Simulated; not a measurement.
Take Ge in the diamond structure (space group Fd-3m, No. 227; a = 5.676 Å) as the base.

Calculations: PBEsol, no spin-orbit coupling, earlier PAW set.

Before the change:

| Property | Result |
|---|---|
| Gap character | absent |
| Shortest interatomic distance | 2.458 Å |

The change: a hydrostatic pressure of 18 GPa.

Q: Predict the new gap character.

A: The gap character becomes indirect, Γ → Γ–X (80 % along) (base: absent).

Q: What happens to the hole mass?

A: The hole mass (degenerate bands, along [100]) is 0.068, 0.17, 0.17 mₑ (at Γ).

Q: What happens to the shortest interatomic distance?

A: The shortest interatomic distance falls by 0.140 Å to 2.318 Å.

Load acts through the strain it causes; cell and atoms are relaxed under it. Masses are band curvatures over ±0.01 Å⁻¹ around the edge. The absent gap of the base is an error of PBEsol: real Ge at ambient pressure is a semiconductor with a small indirect gap (Γ → L). No phonon test of stability was made. Measured, Ge leaves this structure (for the β-tin structure) near 10.6 GPa (room temperature; as listed in arXiv:1906.07825).
